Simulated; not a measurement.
For PbS (Fm-3m, No. 225; start mp-1057015), PBE-D3(BJ) (PAW) gives:

| Quantity | Result |
|---|---|
| lattice constant a | 5.934 Å |
| cohesive energy | 3.89 eV/atom |

Question: What does r²SCAN+rVV10 (plane waves, PAW) give for the same quantities?

Answer: 
- lattice constant a: 5.942 Å (increases by 0.1 %)
- cohesive energy: 3.76 eV/atom (falls by 0.13 eV/atom)

Changes are worked out from the printed values.

Unless a cell is named, each level is at its own relaxed cell (PBE-D3(BJ) 26.12, r²SCAN+rVV10 26.23 Å³/atom).

Levels without +SOC leave out spin–orbit coupling, which shifts energies and cells of such heavy elements.

Caveats: in the PBE-D3(BJ) run an interatomic distance lies near a switch of the dispersion term, which can move the cell. The relaxation could not lower the start's symmetry, so the cell can be a saddle point above a distorted one (PBE-D3(BJ), r²SCAN+rVV10). The program's density-functional and Hartree–Fock values are scalar-relativistic unless marked +SOC, with PAW data made under PBE.

A start named mp-… is a Materials Project structure, which can be a computed phase never made.

The program is a first-principles code.
